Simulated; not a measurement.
Base system: HgS (space group P3_221, No. 154; a = 4.1387 Å, c = 9.4079 Å; made of chains).

The other end (x = 1) is HgO (space group P3_221, No. 154; a model cell, its experimental status unchecked; made of chains): 16.48 Å³/atom, gap 1.44 eV; this end may not be an ambient phase.

Method: PBEsol (plane waves to 420 eV, PAW, no spin-orbit coupling).

For the base:

The shortest interatomic distance comes out as 4.510 bohr and the band gap comes out as 1.23 eV.

Perturbation: a fraction x = 0.167 of the S sites is given to O, ordered in a cell of 12 atoms (starting symmetry C2) and fully relaxed.

Starting cell:

```xyz
12
Lattice="-2.0353 -3.5252 0.0000 -2.0353 3.5252 0.0000 0.0000 0.0000 -18.5062" Properties=species:S:1:pos:R:3 pbc="T T T"
Hg    -1.1801     0.0000   -12.3374
Hg    -1.1801     0.0000    -3.0844
Hg    -1.4452     2.5032   -15.4218
Hg    -1.4452     2.5032    -6.1687
Hg    -3.4805     1.0220     0.0000
Hg    -3.4805     1.0220    -9.2531
S     -2.0359     0.0000   -16.9640
S     -2.0359     0.0000    -7.7109
S     -1.0173     1.7621   -10.7953
O     -1.0173     1.7621    -1.5422
S     -3.0526     1.7631   -13.8796
S     -3.0526     1.7631    -4.6265
```

Task: Estimate the effect on the shortest interatomic distance.

Result: The shortest interatomic distance decreases by 0.669 bohr (4.510 bohr → 3.841 bohr).

Task: What happens to the band gap?

Result: The band gap decreases by 0.02 eV (1.23 eV → 1.21 eV).

Task: How does this affect the gap character?

Result: The gap character (in this cell's own zone, which can be folded) is indirect, A → Γ.

Each cell is one ordered arrangement of few atoms, which overstates ordering effects compared with a random alloy. With Hg present, leaving out spin-orbit coupling can change the band edges. Whether these cells are dynamically stable was not tested. No dispersion term is included in the PBEsol runs. k-point labels follow each cell's own Brillouin zone.

The program is a first-principles code.
